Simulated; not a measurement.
Al₄C₃ (R-3m, No. 166) was calculated with LDA (plane waves, PAW).

Run with plane-wave cutoff 500 eV, 14×14×14 k mesh, Fermi–Dirac smearing 0.05 eV, scalar-relativistic PAW data made under PBE.

Cell (relaxed at this level):

```xyz
7
Lattice="8.3123 -1.6559 -0.0030 8.3123 1.6559 -0.0030 7.9835 0.0000 2.8462" Properties=species:S:1:pos:R:3 pbc="T T T"
Al     3.1997     0.0000     0.3693
Al    21.4085     0.0000     2.4708
Al     7.2233     0.0000     0.8337
Al    17.3848     0.0000     2.0064
C      5.3318     0.0000     0.6154
C     19.2763     0.0000     2.2247
C      0.0000     0.0000     0.0000
```

Problem. What does this level give for the band gap?

Solution. 
band gap: 1.31 eV (on the SCF k mesh)

Computed values are for the static lattice.
